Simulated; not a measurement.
Consider this model of liquid or glassy (it is in mid-quench) In9Ga9Zn9O36. The frame is taken from the quench, at a set temperature of 1035 K (mean kinetic temperature of the ramp that ends there 1097 K), run with the CHGNet potential and a short-range wall. O atoms were pushed apart under 1.9 Å during the dynamics, to hinder bonds among them. The volume is set by the preparation, not predicted. It is a model cell: composition and starting density were chosen by hand, and all elements were melted together. The stretch lasted under a few ps.

```
CELL_PARAMETERS angstrom
      9.52435     0.00000     0.00000
      0.00000     9.52435     0.00000
      0.00000     0.00000     9.52435
ATOMIC_POSITIONS crystal
  In 0.91044 0.36394 0.25609
  In 0.49161 0.74212 0.56476
  In 0.83871 0.60250 0.57031
  In 0.49163 0.13332 0.70803
  In 0.05817 0.81650 0.99612
  In 0.05849 0.76491 0.33120
  In 0.18946 0.56468 0.66915
  In 0.22972 0.31104 0.45462
  In 0.36749 0.57612 0.25526
  Ga 0.06488 0.23504 0.77587
  Ga 0.56681 0.49735 0.77614
  Ga 0.28825 0.07530 0.01734
  Ga 0.60317 0.33972 0.46300
  Ga 0.50609 0.85213 0.18946
  Ga 0.82857 0.10518 0.96460
  Ga 0.59572 0.20507 0.13436
  Ga 0.07174 0.09739 0.25603
  Ga 0.84925 0.45941 0.88904
  Zn 0.78570 0.94522 0.73649
  Zn 0.88364 0.10387 0.52839
  Zn 0.11745 0.52124 0.03150
  Zn 0.76936 0.63650 0.16566
  Zn 0.15347 0.91527 0.65042
  Zn 0.34683 0.35094 0.97536
  Zn 0.40744 0.04392 0.43129
  Zn 0.35116 0.72457 0.91008
  Zn 0.78511 0.95280 0.22950
  O  0.89341 0.77580 0.13134
  O  0.15310 0.36328 0.93204
  O  0.68611 0.55090 0.90175
  O  0.01874 0.07101 0.68522
  O  0.62723 0.50396 0.56994
  O  0.37539 0.21315 0.13219
  O  0.09420 0.36473 0.62250
  O  0.79238 0.27302 0.42331
  O  0.94022 0.97881 0.36329
  O  0.12949 0.00527 0.09402
  O  0.88309 0.26125 0.86311
  O  0.20067 0.07290 0.42693
  O  0.91579 0.49620 0.08083
  O  0.26675 0.51514 0.44398
  O  0.68555 0.05247 0.61163
  O  0.26867 0.11255 0.83433
  O  0.59581 0.00652 0.25555
  O  0.62909 0.07793 0.95702
  O  0.09805 0.28093 0.27964
  O  0.91271 0.94758 0.89581
  O  0.45407 0.22612 0.51400
  O  0.49703 0.31494 0.82639
  O  0.16812 0.67055 0.17009
  O  0.39590 0.89105 0.02067
  O  0.07225 0.74738 0.54815
  O  0.85447 0.15127 0.16422
  O  0.57095 0.66797 0.21655
  O  0.15969 0.73881 0.82555
  O  0.37272 0.91805 0.62128
  O  0.95212 0.56475 0.76739
  O  0.90835 0.57132 0.35739
  O  0.32221 0.54402 0.03158
  O  0.40031 0.78866 0.36033
  O  0.55412 0.38447 0.26066
  O  0.69641 0.77597 0.63543
  O  0.41259 0.59717 0.71480
```

Calculation: PBE, scalar-relativistic without spin-orbit coupling (plane waves to 420 eV, PAW). Sampling: the zone centre alone; Fermi-Dirac width 0.1 eV; no spin polarisation.

What static pressure (without the ions' kinetic part) does the frame have on this sampling and cutoff?

-3.8 kbar

Which atoms bear the largest forces, and how large is the r.m.s. force component?

O29 (3.14 eV/Å along [-0.36, -0.63, -0.69]), Ga13 (3.08 eV/Å along [0.56, 0.13, -0.81]), O28 (2.95 eV/Å along [0.05, 0.91, 0.42]), Ga11 (2.93 eV/Å along [-0.46, -0.69, -0.56]), In4 (2.88 eV/Å along [-0.05, -0.62, 0.78]), In8 (2.69 eV/Å along [-0.15, -0.99, 0.06]), In1 (2.63 eV/Å along [-0.87, 0.35, 0.35]), Ga17 (2.44 eV/Å along [0.01, -0.83, 0.56]). The r.m.s. component is 0.99 eV/Å.
